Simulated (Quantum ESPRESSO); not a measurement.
A self-consistent single point of MnFe2N2 (P-3m1, 5 atoms in the cell) with Quantum ESPRESSO.

Level of theory: LDA (PZ), GBRV 1.5 ultrasoft (LDA) pseudopotentials (plane waves; Quantum ESPRESSO).

The change in words: lattice scaled by 0.98. Reference geometry:
```yaml
crystal:
  lattice:
    - [2.93582, 0.00000, 0.00000]
    - [-1.46791, 2.54249, 0.00000]
    - [0.00000, 0.00000, 6.38501]
  atoms:
    - { symbol: Mn, position: [0.00000, 0.00000, 0.50000], spin: 4.0 }
    - { symbol: Fe, position: [0.66667, 0.33333, 0.16720] }
    - { symbol: Fe, position: [0.33333, 0.66667, 0.83280] }
    - { symbol: N, position: [0.66667, 0.33333, 0.70681] }
    - { symbol: N, position: [0.33333, 0.66667, 0.29319] }
```
(The spins are starting values, not results.)

Reference input (self-consistent single point, DFT, LDA (PZ), plane waves, GBRV 1.5 ultrasoft (LDA) pseudopotentials): ecutwfc = 50 Ry; ecutrho = 400 Ry; occupations = smearing; smearing = fermi-dirac; degauss = 0.0073499 Ry; nspin = 2; potentials = {Mn: mn_lda_v1.5.uspp.F.UPF, Fe: fe_lda_v1.5.uspp.F.UPF, N: n_lda_v1.2.uspp.F.UPF}; K_POINTS = automatic 8 8 4 0 0 0; conv_thr = 1e-11 Ry; mixing_beta = 0.2. This run's input differs from it in these lines:

```diff
@@ -29,7 +29,7 @@
 ATOMIC_POSITIONS {angstrom}
-Mn    0.000000000    0.000000000    3.192504500
-Fe    1.467907932    0.847497039    1.067573505
-Fe    0.000000000    1.694994079    5.317435495
-N     1.467907932    0.847497039    4.512988211
-N     0.000000000    1.694994079    1.872020789
+Mn    0.000000000    0.000000000    3.128654500
+Fe    1.438549801    0.830547115    1.046222065
+Fe    0.000000000    1.661094230    5.211086935
+N     1.438549801    0.830547115    4.422728574
+N     0.000000000    1.661094230    1.834580426
 K_POINTS {automatic}
@@ -37,5 +37,5 @@
 CELL_PARAMETERS {bohr}
-   5.547887934     0.000000000     0.000000000
-  -2.773943967     4.804611888     0.000000000
-   0.000000000     0.000000000    12.065918313
+   5.436930281     0.000000000     0.000000000
+  -2.718465141     4.708519742     0.000000000
+   0.000000000     0.000000000    11.824600287
```

The program printed (abridged):

```
     Self-consistent Calculation

     iteration #  1     ecut=    50.00 Ry     beta= 0.20

     total energy              =    -746.15112941 Ry
     estimated scf accuracy    <      25.75384271 Ry

     total magnetization       =     0.19 Bohr mag/cell
     absolute magnetization    =     0.32 Bohr mag/cell

     iteration #  2     ecut=    50.00 Ry     beta= 0.20

     total energy              =    -749.36745313 Ry
     estimated scf accuracy    <      71.37027991 Ry

     total magnetization       =     0.22 Bohr mag/cell
     absolute magnetization    =     0.37 Bohr mag/cell

     iteration #  3     ecut=    50.00 Ry     beta= 0.20

   [... lines left out ...]

     total energy              =    -752.18325973 Ry
     estimated scf accuracy    <          1.5E-11 Ry

     total magnetization       =     2.55 Bohr mag/cell
     absolute magnetization    =     2.75 Bohr mag/cell

     iteration # 28     ecut=    50.00 Ry     beta= 0.20

     Magnetic moment per site  (integrated on atomic sphere of radius R)
     atom   1 (R=0.302)  charge= 12.4566  magn=  2.1575
     atom   2 (R=0.264)  charge= 12.8545  magn=  0.1337
     atom   3 (R=0.264)  charge= 12.8545  magn=  0.1337
     atom   4 (R=0.264)  charge=  3.9147  magn= -0.0300
     atom   5 (R=0.264)  charge=  3.9147  magn= -0.0300
     End of self-consistent calculation

     the Fermi energy is    17.7863 ev

!    total energy              =    -752.18325973 Ry
     estimated scf accuracy    <          2.0E-12 Ry
     smearing contrib. (-TS)   =      -0.00999632 Ry
     internal energy E=F+TS    =    -752.17326341 Ry

     total magnetization       =     2.55 Bohr mag/cell
     absolute magnetization    =     2.75 Bohr mag/cell

     convergence has been achieved in  28 iterations

     Forces acting on atoms (cartesian axes, Ry/au):

     atom    1 type  1   force =     0.00000000    0.00000000    0.00000000
     atom    2 type  2   force =    -0.00000000    0.00000000    0.02027334
     atom    3 type  2   force =     0.00000000   -0.00000000   -0.02027334
     atom    4 type  3   force =     0.00000000    0.00000000    0.00056556
   [... lines left out ...]

     Total force =     0.028682     Total SCF correction =     0.000006

          total   stress  (Ry/bohr**3)                   (kbar)     P=     -164.48
  -0.00106249  -0.00000000  -0.00000000         -156.30       -0.00       -0.00
  -0.00000000  -0.00106249  -0.00000000           -0.00     -156.30       -0.00
   0.00000000   0.00000000  -0.00122933            0.00        0.00     -180.84

   JOB DONE.
```

The run converged in 28 iterations. Against the reference run the free energy falls by 79.4 meV/atom, the pressure goes from -28.78 to -16.45 GPa, the largest force goes from 1.038 to 0.521 eV/Å and the size of the net moment goes from 0.56 to 0.51 μB/atom.

The starting cell comes from a database of computed structures (which also holds hypothetical and non-ambient phases and stackings), without a prior relaxation at this level. Its lattice was rescaled by a random factor within 2.5 % of one. For this run, on top of that: lattice scaled by 0.98. Only Mn was given a starting moment, and the small Fe moments came out parallel to it; states with larger or antiparallel Fe moments were not tried, so a lower magnetic state may exist. With a pressure of about -16 GPa the cell is away from its equilibrium volume at this level.

Cost on one core of a shared machine: roughly 2 min.
